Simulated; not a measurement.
Start from TiSi2 (space group Fddd, No. 70; a = 4.806 Å, b = 8.265 Å, c = 8.565 Å). Axes: x, y, z lie along a, b, c of the conventional cell.

The values are results of an electronic-structure code, PBE, PAW, cutoff 420 eV, no spin-orbit coupling, not measurements.

Strains are applied to the cell and any free atomic positions relax.

One change was made to it. Results:

The energy rises by 17 meV/atom; the band gap stays zero; the shortest interatomic distance decreases by 0.040 Å, from 2.535 Å to 2.495 Å.

**Question.** Which of these changes matches the shifts?
A) isotropic strain −5.34 %
B) strain tensor (xx, yy, zz, yz, xz, xy) = (−0.51, +1.13, −0.09, +0.75, +2.19, −1.65) %
C) tensor shear ε_yz = +0.81 %

**Answer.** B, strain tensor (xx, yy, zz, yz, xz, xy) = (−0.51, +1.13, −0.09, +0.75, +2.19, −1.65) %. For comparison, the energy relative to the base in the other runs: isotropic strain −5.34 % gives +195 meV/atom; tensor shear ε_yz = +0.81 % gives +0.9 meV/atom.

Without a gap, meshes like the base's 13×13×13 leave anisotropic stresses uncertain by several tenths of a GPa, and small strain energies with them. Stability against distortions was not tested. The final runs are not spin-polarised.
